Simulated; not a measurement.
# Step by step: energy of the reaction between neutral defects in BAs (zinc blende, F-43m)

Consider the energy of the reaction between neutral defects in BAs (zinc blende, F-43m). Reaction: cell B + B (R-3m) → cell A + As (R-3m). Negative: the products are lower in energy.

A: a supercell of 64 sites of BAs (zinc blende, F-43m) with Si on an As site (4 B at 2.03 Å); an odd number of electrons; spin state with PBE: no moments.

B: a supercell of 64 sites of BAs (zinc blende, F-43m) with Si on a B site (4 As at 2.27 Å); an odd number of electrons; spin state with PBE: no moments.

Setting: static, neutral cells (PAW) whose structures rest at the PBE+D3(BJ) level. The program runs with its default PAW set. Other levels take these structures. The lattices are those relaxed with PBE+D3(BJ), so at other levels the solids can be strained, which adds to the spread. Larger cells are relaxed from a start prepared with the learned potential CHGNet, on a coarser mesh till forces fall under 0.03 eV/Å, which some starts already meet. A dispersion term (D3(BJ), or D4 for r2SCAN) was computed beside these levels and is taken off wherever the name lacks it. The PAW files were made for PBE and serve at the other functionals too. Space groups of crystals are read within 0.01 Å.

Total energies of the cells in eV, at zero smearing width. They compare only within one column; the weights balance every element.

```json
[
 {"cell": "A: BAs:Si_As", "atoms": "64", "weight": "+1", "r2SCAN": "-156456.65635", "PBEsol": "-154712.45899"},
 {"cell": "B: BAs:Si_B", "atoms": "64", "weight": "−1", "r2SCAN": "-161163.00159", "PBEsol": "-159371.43075"},
 {"cell": "As (R-3m)", "atoms": "2", "weight": "+1/2", "r2SCAN": "-9729.09520", "PBEsol": "-9626.04733"},
 {"cell": "B (R-3m)", "atoms": "12", "weight": "−1/12", "r2SCAN": "-1878.62213", "PBEsol": "-1832.01293"}
]
```

r2SCAN: (-156456.65635) − (-161163.00159) + 1/2 × (-9729.09520) − 1/12 × (-1878.62213) = -1.651 eV.

PBEsol: (-154712.45899) − (-159371.43075) + 1/2 × (-9626.04733) − 1/12 × (-1832.01293) = -1.384 eV.

What follows from the r2SCAN value: Per mole of the reaction as written, -1.651 eV × 96.485 = -159.3 kJ.
